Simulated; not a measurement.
Start from CsCl in the CsCl type structure (space group Pm-3m, No. 221; a = 4.2053 Å). Axes: x, y, z lie along the cube axes.

The values are results of PBE (PAW, no spin-orbit coupling), not measurements.

Strains are applied to the cell and any free atomic positions relax; under biaxial strain the out-of-plane vector relaxes too.

One change was made to it. Results:

The valley order (the lowest conduction-band minima on the path, energy above the VBM, named in the base's zone) becomes Γ 4.91 eV; M along [101] 5.83 eV; M along [011] 5.85 eV (base: Γ 5.01 eV; M along ⟨110⟩ 5.89 eV); the energy increases by 1.3 meV/atom.

Name the change that was made.
A. isotropic strain −3.45 %
B. strain tensor (xx, yy, zz, yz, xz, xy) = (+0.24, +3.12, +0.24, −0.87, −1.16, +2.58) %
C. uniaxial strain ε_yy = −2.64 %
D. uniaxial strain ε_xx = +1.90 %
E. biaxial strain +2.21 %, plane normal [001], relaxed out of plane

D, uniaxial strain ε_xx = +1.90 %. For comparison, the valley order in the other runs: strain tensor (xx, yy, zz, yz, xz, xy) = (+0.24, +3.12, +0.24, −0.87, −1.16, +2.58) % gives Γ 4.83 eV; M along [110] 5.76 eV; M along [101] 5.76 eV; M along [011] 5.77 eV; biaxial strain +2.21 %, plane normal [001], relaxed out of plane gives Γ 4.79 eV; M along [110] 5.73 eV; M along [011] 5.81 eV; isotropic strain −3.45 % gives Γ 5.36 eV; M along ⟨110⟩ 6.00 eV; uniaxial strain ε_yy = −2.64 % gives Γ 5.06 eV; M along [101] 5.81 eV; M along [011] 5.88 eV.

The levels and masses belong to the bands next to the band gap. No phonon test of stability was made.
